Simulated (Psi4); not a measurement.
Psi4 1.11, unrestricted PBE0/def2-svp: Ga(NMe2)2 (C[N](C)[Ga][N](C)C), charge 0, multiplicity 2, 19 atoms. The geometry is a generated start, not checked to be a minimum at this level.

```
Quantity                             Result
--------------------------  ---------------
task                                 energy
method                                 pbe0
basis                              def2-svp
memory                                 3 GB
maxiter                                 100
keys of the molecule block      symmetry c1
scf_type                       df (default)
e_convergence               1e-06 (default)
d_convergence               1e-06 (default)
dft_radial_points              75 (default)
dft_spherical_points          302 (default)
basis functions                         176
grid points                          403646
```

```xyz
19

Ga     1.2132     0.0912     0.8835
N     -0.2100     1.5172     0.5057
C     -0.6187     1.7596    -0.8509
C     -0.1594     2.7285     1.2802
H     -1.6503     2.1354    -0.8709
H      0.0110     2.5046    -1.3596
H     -0.5716     0.8175    -1.3964
H      0.4640     3.5074     0.8153
H     -1.1678     3.1451     1.4009
H      0.2432     2.5009     2.2709
N      0.4185    -1.4740    -0.1646
C     -0.7274    -2.1735     0.3491
C      1.2925    -2.3319    -0.9166
H     -1.3691    -2.5149    -0.4759
H     -0.4521    -3.0617     0.9401
H     -1.2979    -1.4859     0.9771
H      1.5912    -3.2325    -0.3603
H      0.8000    -2.6636    -1.8398
H      2.1907    -1.7693    -1.1878
```

Charge 0 and multiplicity 2 are set for this test and not shown to be the ground state.

With the defaults (diis = true, scf_initial_accelerator = adiis, damping_percentage = 0, guess = auto, which took SAD, soscf = false, soscf_start_convergence = 0.01, level_shift = 0, level_shift_cutoff = 0.01, diis_max_vecs = 10) it converges in 14 SCF iterations. One run each on 2 threads, with these changes:
- guess = sapgau
- damping_percentage = 20
- diis = false, scf_initial_accelerator = none, damping_percentage = 60
- diis_max_vecs = 6
- level_shift = 0.5, level_shift_cutoff = 0.001
- soscf = true, soscf_start_convergence = 0.1
- soscf = true
- level_shift = 0.1, level_shift_cutoff = 0.001
- diis_max_vecs = 3

Q: Name the settings that don't reach the solution of the defaults.

A: No convergence: diis = false, scf_initial_accelerator = none, damping_percentage = 60 (the run ends without SCF convergence in 100 iterations). The rest reach the solution of the defaults.

```csv
setting,SCF iterations,JK calls,end
guess = sapgau,13,13,same solution
"level_shift = 0.5, level_shift_cutoff = 0.001",13,14,same solution
the defaults,14,15,same solution
"soscf = true, soscf_start_convergence = 0.1",14,65,same solution
"level_shift = 0.1, level_shift_cutoff = 0.001",14,15,same solution
soscf = true,15,61,same solution
diis_max_vecs = 6,15,16,same solution
diis_max_vecs = 3,20,21,same solution
damping_percentage = 20,23,24,same solution
"diis = false, scf_initial_accelerator = none, damping_percentage = 60",100,101,no convergence
```

An SOSCF iteration holds several JK calls; a Hückel guess adds calls on atoms. 1 further run of the study ended by our limits or in an error and is left out.
